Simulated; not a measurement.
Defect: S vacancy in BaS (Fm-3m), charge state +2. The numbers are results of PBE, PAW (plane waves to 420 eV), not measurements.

Cell of 64 host sites held at the relaxed PBE lattice; the Γ point alone; Fermi-Dirac width 0.01 eV, spin-restricted; finite-size errors left in. Energies are static. Spin-orbit coupling is left out. The charge state is imposed; whether it is stable for some Fermi level was not computed. Forms of the defect that were not tried may lie lower.

Barriers: single points on a 2×2×2 k-point mesh shifted by half a step at the bands' geometries (they differ from the bands' own by up to 0.28 eV, and are uncertain by about as much).

Relaxed starting cell (atoms counted from 1):

```
CELL_PARAMETERS angstrom
     12.85796     0.00000     0.00000
      0.00000    12.85796     0.00000
      0.00000     0.00000    12.85796
ATOMIC_POSITIONS crystal
  Ba 0.98139 0.00029 0.00018
  Ba 0.99565 0.00021 0.50020
  Ba 0.99567 0.50029 0.00009
  Ba 0.99786 0.50021 0.50019
  Ba 0.51804 0.00017 0.00014
  Ba 0.50379 0.00027 0.50015
  Ba 0.50380 0.50022 0.00021
  Ba 0.50154 0.50026 0.50024
  S  0.24978 0.00022 0.50015
  S  0.24974 0.50022 0.00023
  S  0.24972 0.50019 0.50019
  S  0.74970 0.00018 0.00019
  S  0.74973 0.00023 0.50018
  S  0.74974 0.50020 0.00021
  S  0.74973 0.50020 0.50023
  Ba 0.99919 0.25075 0.25066
  Ba 0.99932 0.25066 0.74976
  Ba 0.99926 0.74980 0.25060
  Ba 0.99922 0.74983 0.74971
  Ba 0.50016 0.25068 0.25055
  Ba 0.50009 0.25076 0.74975
  Ba 0.50022 0.74978 0.25067
  Ba 0.50013 0.74984 0.74976
  S  0.24964 0.24516 0.24516
  S  0.24976 0.24511 0.75544
  S  0.24969 0.75534 0.24507
  S  0.24965 0.75539 0.75532
  S  0.74966 0.24859 0.24854
  S  0.74971 0.24881 0.75161
  S  0.74970 0.75168 0.24878
  S  0.74967 0.75190 0.75182
  Ba 0.24969 0.00023 0.26850
  Ba 0.24968 0.00023 0.73180
  Ba 0.24973 0.50028 0.25424
  Ba 0.24964 0.50024 0.74612
  Ba 0.74972 0.00016 0.25422
  Ba 0.74966 0.00034 0.74615
  Ba 0.74974 0.50022 0.25195
  Ba 0.74963 0.50025 0.74843
  S  0.00476 0.00032 0.24510
  S  0.00479 0.00026 0.75533
  S  0.00119 0.50030 0.24857
  S  0.00116 0.50028 0.75165
  S  0.49449 0.00018 0.24502
  S  0.49453 0.00031 0.75529
  S  0.49817 0.50023 0.24870
  S  0.49806 0.50032 0.75177
  Ba 0.24977 0.26859 0.00024
  Ba 0.24975 0.25431 0.50010
  Ba 0.24970 0.73187 0.00015
  Ba 0.24975 0.74613 0.50013
  Ba 0.74977 0.25423 0.00009
  Ba 0.74968 0.25205 0.50015
  Ba 0.74967 0.74619 0.00021
  Ba 0.74974 0.74845 0.50033
  S  0.00486 0.24517 0.00018
  S  0.00136 0.24863 0.50022
  S  0.00480 0.75547 0.00016
  S  0.00131 0.75174 0.50015
  S  0.49464 0.24504 0.00018
  S  0.49825 0.24870 0.50015
  S  0.49454 0.75528 0.00024
  S  0.49821 0.75178 0.50020
```
Cell charge +2.

End state 1 differs by these moves (Å; atoms that move under 0.08 Å are left out):

| atom | element | Δx | Δy | Δz |
|---|---|---|---|---|
| 1 | Ba | 0.23 | 0.00 | 0.00 |
| 5 | Ba | -0.23 | 0.00 | 0.00 |
| 9 | S | 0.00 | -0.07 | 0.06 |
| 10 | S | 0.00 | 0.06 | -0.07 |
| 11 | S | 0.00 | 0.06 | 0.06 |
| 19 | Ba | -0.23 | 0.00 | 0.00 |
| 23 | Ba | 0.23 | 0.00 | 0.00 |
| 24 | S | 0.00 | 0.06 | 0.06 |
| 25 | S | 0.00 | 0.06 | -0.07 |
| 26 | S | 0.00 | -0.07 | 0.06 |
| 27 | S | 0.00 | 3.08 | 3.08 |
| 32 | Ba | 0.00 | 0.05 | -0.24 |
| 33 | Ba | 0.00 | 0.23 | 0.23 |
| 34 | Ba | 0.00 | -0.06 | -0.06 |
| 35 | Ba | 0.00 | -0.24 | 0.05 |
| 41 | S | 0.00 | -0.07 | -0.07 |
| 43 | S | 0.05 | 0.06 | -0.03 |
| 45 | S | 0.00 | -0.07 | -0.07 |
| 47 | S | -0.04 | 0.06 | -0.03 |
| 48 | Ba | 0.00 | -0.24 | 0.05 |
| 49 | Ba | 0.00 | -0.06 | -0.06 |
| 50 | Ba | 0.00 | 0.23 | 0.23 |
| 51 | Ba | 0.00 | 0.05 | -0.24 |
| 56 | S | -0.05 | 0.06 | -0.03 |
| 58 | S | 0.00 | -0.07 | -0.07 |
| 60 | S | 0.05 | 0.06 | -0.02 |
| 62 | S | 0.00 | -0.07 | -0.07 |

Problem. What forward and backward barriers to end state 1 does PBE, PAW give?

Solution. forward 1.42 eV, backward 1.42 eV; at the saddle point atom 27 has neighbours 2 Ba at 2.85, 2 Ba at 3.30 Å. The saddle point's order was not checked, and it lies on a symmetry element of the cell, where a band can be held.
